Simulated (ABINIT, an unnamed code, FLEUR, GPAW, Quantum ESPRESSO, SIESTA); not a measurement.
**Code comparison for SnO2 (Pnnm, 6 atoms in the cell)**

Self-consistent single point.

```xyz
6
Lattice="4.7914 0.0000 0.0000 0.0000 4.8700 0.0000 0.0000 0.0000 3.2432" Properties=species:S:1:pos:R:3 pbc="T T T"
Sn     2.3957     2.4350     1.6216
Sn     0.0000     0.0000     0.0000
O      1.3984     1.5635     0.0000
O      3.3930     3.3065     0.0000
O      3.7940     0.8715     1.6216
O      0.9973     3.9985     1.6216
```

Shared settings, as the unnamed code writes them: kpoints.mp_grid.grid = 2 2 3; scf.occupations.method = fixed. Potentials and cutoffs stand in the table.

| code | model | pressure (GPa) | largest force (eV/Å) | gap on the mesh (eV) | cutoff |
|---|---|---|---|---|---|
| Quantum ESPRESSO | PBEsol, GBRV 1.5 ultrasoft (PBESOL) pseudopotentials | -6.45 | 0.100 | 0.695 | 40 Ry |
| ABINIT | PBEsol, norm-conserving pseudopotentials (PseudoDojo nc-sr-04 PBEsol standard) | -6.93 | 0.111 | 0.683 | 42 Ha |
| SIESTA | GGA PBEsol, numerical atomic orbitals DZP, PseudoDojo PBEsol standard norm-conserving potentials (rewritten from UPF to PSML) | -1.84 | 0.113 | 0.503 | grid 350 Ry |
| GPAW | PBEsol, GPAW PAW datasets PBEsol (made by gpaw-setup) | – | 0.126 | 0.713 | 950 eV |
| unnamed code | PBEsol, default PAW files made with PBE | -7.63 | 0.105 | 0.692 | default |
| FLEUR | PBEsol, all-electron FLAPW (FLEUR), scalar-relativistic valence | – | – | 0.668 | Kmax 4.5 1/bohr |

A dash marks a value that a program does not give, or that is left out as unsure.

Gaps are read on the mesh.

The spread over the programs that give each value: pressure within 5.79 GPa; largest force within 0.026 eV/Å; gap on the mesh within 0.210 eV.

SIESTA uses small atom-centred bases, whose incompleteness enters pressures, forces and empty levels differently from a plane-wave cutoff. FLEUR treats all electrons, but the usual bases taken here (sphere radii, linearisation, local orbitals, empty states) were not tested for convergence, so the values are no reference for the others. The unnamed code's pressure is given at a fixed set of plane waves, as the other plane-wave codes print theirs; with its correction for the finite basis it is -6.78 GPa (the shift of 0.85 GPa shows how far the cutoff is from converged). The pressure of GPAW is left out: its cutoff lies under the one at which its stress was checked. In the pressure, SIESTA (by 5.09) lies more than 1 GPa from the median of the plane-wave programs. In the gap, SIESTA (by 0.190) lies more than 0.12 eV from the median of the plane-wave programs. In the force vectors, SIESTA (by 0.094) lies more than 0.08 eV/Å from the median of the plane-wave programs.

On the base mesh (5 5 7) the same programs gave: the unnamed code pressure -7.54 GPa, gap on the mesh 0.709 eV; Quantum ESPRESSO pressure -6.35 GPa, gap on the mesh 0.713 eV; ABINIT pressure -6.85 GPa, gap on the mesh 0.701 eV; GPAW gap on the mesh 0.730 eV; FLEUR gap on the mesh 0.684 eV; SIESTA pressure -1.93 GPa, gap on the mesh 0.525 eV.

The starting cell comes from a database of computed structures (which also holds hypothetical and non-ambient phases and stackings), without a prior relaxation at this level. Its lattice was rescaled by a random factor within 2.5 % of one.

Left out of this page: CP2K (on another mesh).

Keys are those of the unnamed code.
